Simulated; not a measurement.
Start of a relaxation of Be(S,Se) alloy cell Be4S3Se (zinc blende start), prepared with a machine-learned potential:

```yaml
crystal:
  lattice:
    - [-0.00028, 4.95067, 4.95065]
    - [4.95067, -0.00028, 4.95065]
    - [4.95039, 4.95039, 0.00000]
  atoms:
    - { symbol: Be, position: [0.00621, 0.00621, 0.99379] }
    - { symbol: Be, position: [0.00101, 0.00101, 0.49899] }
    - { symbol: Be, position: [0.99648, 0.49648, 0.99841] }
    - { symbol: Be, position: [0.99648, 0.49648, 0.50863] }
    - { symbol: Be, position: [0.49648, 0.99648, 0.99841] }
    - { symbol: Be, position: [0.49648, 0.99648, 0.50863] }
    - { symbol: Be, position: [0.50621, 0.50621, 0.99380] }
    - { symbol: Be, position: [0.50101, 0.50101, 0.49898] }
    - { symbol: S, position: [0.12509, 0.12509, 0.12761] }
    - { symbol: S, position: [0.12509, 0.12509, 0.62222] }
    - { symbol: Se, position: [0.12358, 0.62358, 0.12642] }
    - { symbol: S, position: [0.12606, 0.62606, 0.62394] }
    - { symbol: Se, position: [0.62358, 0.12358, 0.12642] }
    - { symbol: S, position: [0.62606, 0.12606, 0.62394] }
    - { symbol: S, position: [0.62509, 0.62509, 0.12761] }
    - { symbol: S, position: [0.62509, 0.62509, 0.62221] }
```

All values below come from PBE (plane waves to 420 eV, PAW). Scalar-relativistic, without spin–orbit coupling. Its k-point mesh 4×4×4, Fermi–Dirac width 0.01 eV.

Held fixed: nothing of the cell; free forces relaxed under 0.03 eV/Å.

What does it relax into, and how much energy is released?

The energy falls by 0.031 eV, and the end has space group Amm2, which the start had and the run cannot lower.

```yaml
crystal:
  lattice:
    - [0.00165, 4.95401, 4.95142]
    - [4.95401, 0.00165, 4.95142]
    - [4.95565, 4.95565, 0.00000]
  atoms:
    - { symbol: Be, position: [0.00762, 0.00762, 0.99238] }
    - { symbol: Be, position: [0.99920, 0.99920, 0.50080] }
    - { symbol: Be, position: [0.99670, 0.49670, 0.99516] }
    - { symbol: Be, position: [0.99670, 0.49670, 0.51143] }
    - { symbol: Be, position: [0.49670, 0.99670, 0.99516] }
    - { symbol: Be, position: [0.49670, 0.99670, 0.51143] }
    - { symbol: Be, position: [0.50762, 0.50762, 0.99238] }
    - { symbol: Be, position: [0.49920, 0.49920, 0.50080] }
    - { symbol: S, position: [0.12507, 0.12507, 0.12494] }
    - { symbol: S, position: [0.12507, 0.12507, 0.62493] }
    - { symbol: Se, position: [0.12471, 0.62471, 0.12529] }
    - { symbol: S, position: [0.12493, 0.62493, 0.62507] }
    - { symbol: Se, position: [0.62471, 0.12471, 0.12529] }
    - { symbol: S, position: [0.62493, 0.12493, 0.62507] }
    - { symbol: S, position: [0.62507, 0.62507, 0.12494] }
    - { symbol: S, position: [0.62507, 0.62507, 0.62493] }
```
